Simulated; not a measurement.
# Response to strain in TaO2F

Consider TaO₂F (space group P4_2/mmc, No. 131; an ordered model cell from a computed database; in the real compound O and F are disordered over the anion sites).

```xyz
8
Lattice="3.9427 0.0000 0.0000 0.0000 3.9427 0.0000 0.0000 0.0000 7.7094" Properties=species:S:1:pos:R:3 pbc="T T T"
Ta     0.0000     0.0000     0.0000
Ta     0.0000     0.0000     3.8547
O      0.0000     0.0000     1.9274
O      0.0000     0.0000     5.7821
O      1.9713     0.0000     0.0000
O      0.0000     1.9713     3.8547
F      0.0000     1.9713     0.0000
F      1.9713     0.0000     3.8547
```

Cartesian axes are those of the cell as printed.

Strains are applied to the cell and any free atomic positions relax; under biaxial strain the out-of-plane vector relaxes too; under stress the whole cell relaxes.

Level of theory: PBEsol, PAW, cutoff 420 eV, no spin-orbit coupling.

```csv
variant,volume per atom,band gap,gap character,smallest direct gap
base,14.98 Å³,2.11 eV,"indirect, R → Γ",2.51 eV
"biaxial strain −3.17 %, plane normal [001], relaxed out of plane",14.10 Å³,[?],"indirect, R → Γ",2.62 eV
uniaxial strain ε_xx = +2.43 %,15.34 Å³,[?],"indirect, T → Γ",2.42 eV
"uniaxial stress, 8 GPa compression along x",14.77 Å³,2.09 eV,"indirect, T → Γ",2.53 eV
```

Some entries are withheld; estimate them.


- biaxial strain −3.17 %, plane normal [001], relaxed out of plane, band gap: 2.23 eV
- uniaxial strain ε_xx = +2.43 %, band gap: 1.98 eV

Spin-orbit coupling, missing from the scalar runs, can matter with Ta. All relaxations started from symmetric positions and kept Ta centred between opposite anions; off-centre shifts of Ta and octahedral tilts, which could change the gaps, were not tested. k-point labels follow each cell's own Brillouin zone.
